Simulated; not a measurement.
Phonon-limited resistivity of W$_{2}$C (P-3m1) against temperature in μΩ·cm, the program with PBEsol, DFPT electron-phonon coupling, linearised Boltzmann equation, harmonic crystal at a fixed cell. x, y and z are the axes of this cell:
```
W2C
1.0
    3.03542     0.00000     0.00000
   -1.51771     2.62875     0.00000
    0.00000     0.00000     4.64099
W C
2 1
Direct
  0.33333   0.66667   0.74610
  0.66667   0.33333   0.25390
  0.00000   0.00000   0.00000
```

```tsv
T	ρ (x, y)	ρ (z)
50 K	0.72	0.41
77 K	2.4	___
100 K	4.1	___
150 K	7.5	4.2
200 K	10.9	6.2
250 K	14.3	8.2
273 K	15.8	9.1
300 K	17.6	10.2
350 K	21	12.2
400 K	24	14.1
500 K	31	18.0
600 K	37	22
800 K	49	29
```

Task: What belongs in the gaps?

Result: 
- 77 K, ρ (z): 1.36
- 100 K, ρ (z): 2.3

A metal at this level (no band gap). Only scattering by harmonic phonons is included (no impurities, grain boundaries, electron-electron scattering or thermal expansion). Spin-orbit coupling is left out, which matters with elements this heavy. The squared frequency of the phonon mode least converged on the k mesh is uncertain by about 14 %. Halving the electron mesh (32x32x20) moves the resistivity by up to 4 %. Smearing 0.20 eV; phonons on a 5x5x3 q mesh, which this run doesn't test and which matters most at low temperature.

Computed structure with no diffraction record at hand here (it may be known, metastable or hypothetical): W2C (P-3m1).
